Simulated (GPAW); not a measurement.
# Several settings converged on Cl (Cmce, 4 atoms in the cell)

```
Cl
1.0
    2.24672    -3.12936     0.00000
    2.24672     3.12936     0.00000
    0.00000     0.00000     8.28478
Cl
4
Direct
  0.87700   0.87700   0.89700
  0.62300   0.62300   0.39700
  0.37700   0.37700   0.60300
  0.12300   0.12300   0.10300
```

Base method: PBEsol, GPAW PAW datasets PBEsol (made by gpaw-setup) (plane waves; GPAW).

Base settings: mode = pw; ecut = 600 eV; xc = PBEsol; kpts = 3 3 2; mesh shift (steps) = 0 0 0; occupations.name = fermi-dirac; occupations.width = 0.01 eV; nbands = -6; convergence.density = 1e-05 e/electron; convergence.bands = -4.

The count of work is k-points × plane waves × bands × iterations; it is no time. 

**The force threshold of a relaxation**

On Cl (Cm, 4 atoms in the cell): one atom moved by 0.15 angstrom.

In this ladder: optimizer = BFGS.

The mesh stays at the base's, so the ladder's end is converged at best in this setting alone.

Only quantities that move along the ladder and can be compared are tabulated; the gap is left out on so coarse a mesh.

| fmax | free energy less the last step's (meV/atom) | largest force left (eV/Å) | relaxation steps |
|---|---|---|---|
| 0.2 eV/Å | 3.32 | 0.1777 | 2 |
| 0.1 eV/Å | 0.23 | 0.0419 | 9 |
| 0.05 eV/Å | 0.23 | 0.0419 | 9 |
| 0.03 eV/Å | 0.22 | 0.0189 | 10 |
| 0.02 eV/Å | 0.22 | 0.0189 | 10 |
| 0.01 eV/Å | 0.02 | 0.0084 | 22 |
| 0.005 eV/Å | 0.00 | 0.0023 | 27 |
| 0.002 eV/Å | 0.00 | 0.0018 | 31 |
| 0.001 eV/Å | 0.00 | 0.0006 | 34 |

Coarsest fmax that holds the largest force left within 0.01 eV/Å of the last step, with all finer ones: 0.01 eV/Å; the step before is off by 0.018 eV/Å.

Coarsest fmax that holds the free energy within 0.05 meV/atom of the last step, with all finer ones: 0.01 eV/Å; the step before is off by 0.22 meV/atom.

Two neighbours can agree and both be off: 0.1 eV/Å and 0.05 eV/Å differ by 0.00 meV/atom in the free energy, yet lie about 0.23 meV/atom from the last step.

**The size of the supercell around a displaced atom**

On Cl (Cmce, 8 atoms in the cell), and larger cells.

Steps: 2 x 1 x 1 supercell, one Cl atom moved by 0.02 angstrom along z; 2 x 2 x 1 supercell, one Cl atom moved by 0.02 angstrom along z; and so on, with the mesh thinned in proportion.

Only quantities that move along the ladder and can be compared are tabulated.

| atoms | largest change of a force by the displacement (eV/Å) | count of work / last |
|---|---|---|
| 8 | 0.2300 | 0.10 |
| 16 | 0.2324 | 0.91 |
| 32 | 0.2359 | 1.0 |

Smallest size that holds the largest change of a force by the displacement within 0.005 eV/Å: not settled: the last two steps still differ by 0.0035 eV/Å, over half the tolerance, so the ladder does not show it.

On the base run: the starting cell has typed, rounded lattice constants, without a prior relaxation at this level. Its lattice was rescaled by up to half a per cent.
